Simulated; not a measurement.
**LiTaO3: pressure 4.5 GPa**

Start from LiTaO3 (space group R3c, No. 161; a = 5.137 Å, c = 13.801 Å (hexagonal axes)).

Modification: a hydrostatic pressure of 4.5 GPa.

The values are results of an electronic-structure code, r2SCAN, PAW, cutoff 500 eV, no SOC, not measurements. k-mesh 8×8×8 (Γ-centred); smearing 0.05 eV (Fermi–Dirac).

```csv
quantity,base,changed,shift
volume per atom,10.51 Å³,10.19 Å³,-0.326 Å³
density,7.45 g/cm³,7.69 g/cm³,+0.24 g/cm³
lattice parameter a,5.137 Å,5.075 Å,-0.0612 Å
c/a ratio,2.687,2.699,+0.012
shortest interatomic distance,1.911 Å,1.906 Å,-0.005 Å
band gap (an upper bound: an edge found on the path is not a true extremum; both cells),4.36 eV,4.47 eV,+0.11 eV
```

Final structure:

```
CELL_PARAMETERS angstrom
      2.53771     1.46515     4.56577
     -2.53771     1.46515     4.56577
      0.00000    -2.93030     4.56577
ATOMIC_POSITIONS crystal
  Li 0.70380 0.70380 0.70380
  Li 0.20380 0.20380 0.20380
  Ta 0.98801 0.98801 0.98801
  Ta 0.48801 0.48801 0.48801
  O  0.61559 0.87777 0.26455
  O  0.87777 0.26455 0.61559
  O  0.26455 0.61559 0.87777
  O  0.76455 0.37777 0.11559
  O  0.37777 0.11559 0.76455
  O  0.11559 0.76455 0.37777
```

With Ta present, leaving out spin-orbit coupling can change the band edges. Load acts through the strain it causes; cell and atoms are relaxed under it. Stability against distortions was not tested.
